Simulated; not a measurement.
The complex Nb vacancy + Ti on the Nb site in bcc Nb (the Nb site; Nb 2.87 Å away) and its isolated parts, neutral cells.

The numbers are results of PBE, PAW (plane waves to 420 eV), not measurements. Cell and caveats: 54-site cell; 4×4×4 shifted k-points; no Hubbard U; finite-size errors of tenths of an eV; the relaxation kept the symmetry of the starting site.

```csv
defect,charge,"E_f, elements as references (eV)"
Nb vacancy,0,2.85
Ti on the Nb site,0,0.09
```

Is the complex bound, and by how much?

The complex has E_f = 2.78 eV: 2.85 + 0.09 − (2.78) = 0.16 eV, within the error of this cell, so no clear binding.
